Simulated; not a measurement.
Abridged output:

```
Pseudopotential: C, paw, valence charge 4
Crystal: 2 atoms, lattice volume = 12.175 Å³
Basis set: ecut = 500 eV, 303 PW (Γ), exchange–correlation on 80×80×72 points (64 copies of the dense FFT grid, shifted against one another)
Bands: 8, of which v1, the nominal top of the filled ones, is band 4 counted from 1 (3 counted from 0)
Symmetry: 24 space group operations
k-points: 528 of 8820
Functional: x = r2scan, c = r2scan; τ floored in thin density (d = 2e-4 eV/Å³)
SCF iter   1: F=—  HF=-496.375193 eV  |F-HF|=—  |Δ(HF+E_count)|=         —  Δρ=9.69e-3  dr2=3.82e-3  dr2_τ=8.09e-2  ethr=1.77e-3  ⟨swp⟩=5.1  Hψ=28271  notcnv=0
SCF iter   2: F=—  HF=-496.440685 eV  |F-HF|=—  |Δ(HF+E_count)|=   6.55e-2  Δρ=5.12e-3  dr2=1.02e-3  dr2_τ=6.65e-5  ethr=4.77e-5  ⟨swp⟩=2.0  Hψ=12586  notcnv=0  defer=86
SCF 1 converged in 7 iterations: F = -496.441506 eV  dr2 = 1.42e-10
SCF converged after 7 iterations
Free energy (F): -496.441506 eV
Internal energy: -496.437065 eV  (E = F + TS)
E sigma→0 (E₀):  -496.439285 eV
Entropy (-TS):   -0.004440 eV (-2.220 meV/atom)
Fermi energy:    12.802633 eV
--- Forces (eV/Å), atoms counted from 1 ---
  atom   1  C      0.00000000    -0.00000000     0.00000000
  atom   2  C     -0.00000000     0.00000000     0.00000000
--- Stress (GPa, compression-positive) ---
        0.000748       0.000000       0.000000
        0.000000       0.000748       0.000000
        0.000000       0.000000      -0.001000
  P = ⅓ Tr σ = 0.0002 GPa (0.002 kbar)
```

Q: What was computed, and what are the main results?

A: A hypothetical crystal of carbon, made by putting C in place of Be in hcp beryllium (space group P6_3/mmc, No. 194, 2 atoms in the cell), and not graphite, diamond or lonsdaleite, with non-spin-polarised Kohn–Sham DFT with the r2SCAN functional, run with PAW and 500 eV plane waves, no SOC. The last SCF converged to F = -496.441506 eV, or -248.2208 eV per atom, at a pressure of 0.00 GPa. The total energy compares only with runs of the same code, potentials and settings.

Relaxations keep the symmetry of their start, so a distortion to a lower symmetry or another phase is not found. Here the cell kept its space group but changed shape markedly on relaxing: a grew from 1.85 to 2.50 Å and c shrank from 2.91 to 2.25 Å. Each atom now has six neighbours at 1.83 Å, so the structure is no longer close-packed like beryllium's.
